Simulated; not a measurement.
```xyz
10
Lattice="3.8917 0.0000 0.0000 -1.9459 3.3704 0.0000 0.0000 0.0000 15.9203" Properties=species:S:1:pos:R:3 pbc="T T T"
Al     0.0000     0.0000     0.0036
P      0.0000     0.0000     2.3945
Al     0.0000     4.4938     3.1877
P      0.0000     4.4938     5.5725
Al     0.0000     2.2469     6.3680
P      0.0000     2.2469     8.7533
Al     0.0000     0.0000     9.5486
P      0.0000     0.0000    11.9335
Al     0.0000     4.4938    12.7343
P      0.0000     4.4938    15.1253
```

The numbers are results of PBE (plane waves to 420 eV, PAW), not measurements. Spin–orbit coupling is left out; PBE gaps are too small against experiment. Its k-point mesh 9×9×2, Fermi–Dirac width 0.01 eV.

Which polytype is this, and how does it compare with the cubic form?

AlP 5H (hccch), stacking ACBAC, hexagonality 40 %, space group P3m1 (a stacking that need not occur in nature); +1.4 meV/atom against 3C, layer spacing over a = 0.8182 (ideal 0.8165), PBE gap 1.77 eV.
